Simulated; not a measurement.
Structure of amorphous Bi₄₄ (periodic cell):

```
Bi
1.0
   10.99750    -0.22296    -0.61965
   -0.22296    11.52793    -0.88426
   -0.61965    -0.88426    12.27957
Bi
44
Cartesian
  0.96450   5.66265   5.29478
  4.93744   6.62265  10.52156
  2.84630   7.71929   8.38776
  2.62856   9.09464   1.79945
  0.75448   5.64092   9.76381
  3.07531   4.67678   7.53114
 10.05399   2.50788   9.70600
  7.35029   7.71952   1.24744
 10.58746   7.57559   1.91375
  1.92178   2.14835  11.65152
  5.80238   5.85039   6.11256
  5.05156  -0.38978   4.17333
  8.32342  -0.33353   9.28392
  1.89523   2.19125   5.03004
 -0.46981  10.33966   7.02138
  7.64684   6.10744   8.71006
  3.51515   7.56145   4.51253
  8.45985   6.15336   4.01122
  5.52106   2.63721   5.31924
 10.30120   2.83273   6.09434
  4.18468   1.70189   1.73804
  2.20616  10.74686   5.14163
  4.00967   4.68979   3.23887
  8.19108   2.90352   3.66227
  1.06086   0.93683   2.21524
  9.50074   2.54096   0.42938
  4.79828   3.20667  10.25253
  5.69305   9.21074   7.65783
 10.08160   7.00889   6.70922
  7.23813   2.87763   8.13392
  4.42822  10.52559  -0.67141
  0.21537   8.84973  -0.59537
  7.66483   8.78271  10.69723
  6.56689   8.85933   4.61248
  4.02254   0.17324   8.56266
  6.07333   0.36074  11.52462
  3.22971   6.37583   0.16074
  1.01052   4.81659   1.87651
 10.06101  10.56392   2.86708
  7.70859  -0.17787   2.02167
  6.45594   4.76787   1.16693
  8.26687   0.27007   5.95727
  9.56355   5.86239  -0.77817
  1.57311  10.59606   9.57052
```

These are PBE, scalar-relativistic without spin-orbit coupling (plane waves to 420 eV, PAW) values and carry that method's errors. Neutral PBE cell, which sets pressure and energy at the fixed geometry: sampling: a 2×2×2 Γ-centred mesh; Fermi-Dirac width 0.1 eV; no spin polarisation.

The cell was made by melting and quenching with the CHGNet potential and then relaxed with DFT on one k-point, so the pressure on the denser mesh is what the change of mesh leaves. The hot cell started wider than the set density and was brought back towards it in steps. It is the lowest in DFT energy of 3 quenches. It is a model cell: composition and starting density were chosen by hand, and all elements were melted together. No dispersion term was used. Its density started from a set value of 9.64 and ended at 9.90 g/cm³. The simulated quench (nominally 30 K/ps over its main leg) is rapid and tends to freeze in more defects than a deposited or slowly cooled glass has. Values belong to this one cell and scatter from quench to quench. Volume and shape were free in the relaxation.

**Question.** Give the pressure, the energy against reference phases and the spacing of the highest filled and lowest empty levels.

**Answer.** 
```yaml
Pressure on a 2×2×2 Γ-centred mesh: 0.57 GPa
Largest force and stress component on that mesh (the relaxation ran on one k-point at (1/4, 1/4, 1/4)): 0.43 eV/Å and 0.7 GPa
Energy relative to rhombohedral Bi (lowest mix at this level among the phases computed, not always the ambient ones): 13.1 kJ/mol of atoms
Gap on a 2×2×2 Γ-centred mesh (PBE): none (by band count the levels overlap by 0.10 eV, as in a metal)
```

Bonds are counted up to Bi-Bi 3.66 Å.
